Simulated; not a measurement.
## Sn: strain along the normal

Sn (diamond, Fd-3m, 33.925 Å³/atom at rest) under an equal strain ε in the (111) plane with the normal axis free, as in a coherent film. LDA in a plane-wave DFT program (PAW, default set), 420 eV, 16×16×16 Γ-centred mesh, Fermi-Dirac smearing 0.10 eV; ions are relaxed within the symmetry of each cell.

Here s stands for strain and y for normal strain.

| strain (%) | normal strain (%) |
|---|---|
| -2.50 | ? |
| -1.25 | 0.77 |
| -0.83 | 0.51 |
| -0.42 | 0.24 |
| 0.00 | 0.00 |
| 0.42 | -0.26 |
| 0.83 | -0.51 |
| 1.25 | -0.78 |

**Question.** Using a straight line, estimate the missing y at s = -2.50 from the other rows, showing the fit.

**Answer.** Means: s 0, y -0.004. About the means, the sum of products is -2.9941 and the sum of squares of s is 4.8556; the slope is their ratio. Least squares gives y = -0.004 - 0.6166·s. Residuals (row less fit): 0.003, 0.002, -0.015, 0.004, 0.003, 0.006, -0.005; standard error 0.008 (degrees of freedom: 5). The slope, -0.62, is the elastic response of the normal axis. At the withheld row, y = -0.004 - 0.6166 × (-2.50) = 1.538%. The calculation gives 1.56%, 0.022% above the prediction (0.9 % of the range of y in the table). The row lies outside the fitted rows, so this is an extrapolation. From the scatter of the fitted rows alone, a prediction at this place has a standard error of 0.013%, so the miss is 1.7 times that.

This level leaves no gap over 0.05 eV at strain -2.50, -1.25, -0.83, -0.42, 0.00, 0.42, 0.83, 1.25, where the mesh may be coarse. Sn is here grey tin, stable below 13 °C. Rows are the converged runs of the series near zero and its far end; series whose fitted rows scatter by over a few per cent of the range, as at a crossing or softening among them, aren't shown in this form. Most that stay on the fit to the last digits aren't either.
